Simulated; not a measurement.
# PbI₂ (R-3m, No. 166)

Method: r²SCAN+rVV10 (PAW).

Run with plane-wave cutoff 560 eV, 8×8×8 k mesh, Fermi–Dirac smearing 0.01 eV, scalar-relativistic PAW data made under PBE.

Cell (relaxed at this level):

```cif
data_I2Pb
_chemical_formula_sum 'Pb1 I2'
_space_group_name_H-M_alt 'P 1'
_space_group_IT_number 1
_cell_length_a 7.56678
_cell_length_b 7.56678
_cell_length_c 7.56678
_cell_angle_alpha 35.080
_cell_angle_beta 35.080
_cell_angle_gamma 35.080
loop_
_space_group_symop_operation_xyz
  'x, y, z'
loop_
_atom_site_label
_atom_site_type_symbol
_atom_site_fract_x
_atom_site_fract_y
_atom_site_fract_z
_atom_site_occupancy
Pb1 Pb 0.00000 0.00000 0.00000 1
I1 I 0.75503 0.75503 0.75503 1
I2 I 0.24497 0.24497 0.24497 1
```

```yaml
band_gap: 2.61 eV (on the SCF k mesh)
direct gap at Γ: 3.64 eV
```

Spin–orbit coupling is not included; with these elements it can move the gap by several tenths of an eV or more.

Computed values are for the static lattice.

Computing time: very roughly 2.3 core-minutes.
